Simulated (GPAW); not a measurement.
Input and output of a self-consistent single point for ZrGeSe (P4/nmm, 6 atoms in the cell) (GPAW).

Level of theory: LDA (Perdew-Wang 92), GPAW PAW datasets LDA (gpaw-data 1.0.1) (plane waves; GPAW 25.7.0).

```xyz
6
Lattice="3.7060 0.0000 0.0000 0.0000 3.7060 0.0000 0.0000 0.0000 8.2710" Properties=species:S:1:pos:R:3 pbc="T T T"
Zr     0.0000     1.8530     2.1753
Zr     1.8530     0.0000     6.0957
Se     0.0000     1.8530     5.1280
Se     1.8530     0.0000     3.1430
Ge     0.0000     0.0000     0.0000
Ge     1.8530     1.8530     0.0000
```

Reference input (self-consistent single point, DFT LDA (Perdew-Wang 92), plane waves, GPAW PAW datasets LDA (gpaw-data 1.0.1)): mode = pw; ecut = 550 eV; xc = LDA; kpts = 5 5 2; mesh shift (steps) = 0 0 0; occupations.name = methfessel-paxton; occupations.width = 0.05 eV; occupations.order = 1; nbands = -10; convergence.density = 1e-05 e/electron; convergence.energy = 1e-05 eV/electron; symmetry.symmorphic = false. This run's input differs from it in these lines:

```diff
@@ -21,3 +21,3 @@
             nbands=-10,
-            convergence={'density': 1e-05, 'energy': 1e-05},
+            convergence={'density': 1e-05, 'energy': 1e-05, 'bands': 'all'},
             symmetry={'symmorphic': False, 'tolerance': 0.0005},
```

Output, abridged:

```
     iter     time        total  log10-change:
                         energy   eigst   dens
iter:   1 --:--:--   -42.525151   +0.64
iter:   2 --:--:--   -42.398055   -0.11  -1.21
iter:   3 --:--:--   -42.144734   -0.49  -1.24
iter:   4 --:--:--   -42.073241   -1.22  -1.39
iter:   5 --:--:--   -42.061948   -1.50  -1.51
iter:   6 --:--:--   -42.054199   -1.30  -1.93
iter:   7 --:--:--   -42.034620   -1.79  -2.15
iter:   8 --:--:--   -42.038611   -0.44  -2.42
iter:   9 --:--:--   -42.030122   -1.87  -2.38
iter:  10 --:--:--   -42.030129   -2.39  -3.02
iter:  11 --:--:--   -42.030190c  -2.43  -3.09
   [... lines left out ...]
iter: 150 --:--:--   -42.029945c  -7.07  -14.41c

Did not converge!

Here are some tips:

1) Make sure the geometry and spin-state is physically sound.
2) Use less aggressive density mixing.
3) Solve the eigenvalue problem more accurately at each scf-step.
4) Use a smoother distribution function for the occupation numbers.
5) Try adding more empty states.
6) Use enough k-points.
7) Don't let your structure optimization algorithm take too large steps.
8) Solve the Poisson equation more accurately.
9) Better initial guess for the wave functions.

See details here:

    https://gpaw.readthedocs.io/documentation/convergence.html
Traceback (most recent call last):
   [... frames left out ...]
gpaw.KohnShamConvergenceError: Did not converge!  See text output for help.
```

The run ended unconverged after 150 iterations. 

The starting cell comes from a database of published, mostly measured structures (it also holds non-ambient and calculated ones), without a prior relaxation at this level.

Cost on one core of a shared machine: roughly 3 min.
